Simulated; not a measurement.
Where the default PAW files enter, the runs use the earlier of the program's two default sets.

The gap is the functional's own, uncorrected, and κ follows it; spin-orbit coupling is left out. Mid-gap values are interpolated between the computed energies.

A. AlAs (F-43m, zinc blende, 2 atoms a cell, 22.9 Å³ an atom), along the normal of (110)
B. Mg₂Si (Fm-3m, 3 atoms a cell, 21.2 Å³ an atom), along the normal of (110)
C. PbI$_{2}$ (P-3m1, CdI2 type, 3 atoms a cell, 41.8 Å³ an atom), along the normal of (001)

**Question.** Rank these by mid-gap decay constant of the slowest evanescent state (highest first), as r2SCAN gives it.

**Answer.** C (0.28 1/Å), A (0.13 1/Å), B (0.08 1/Å)
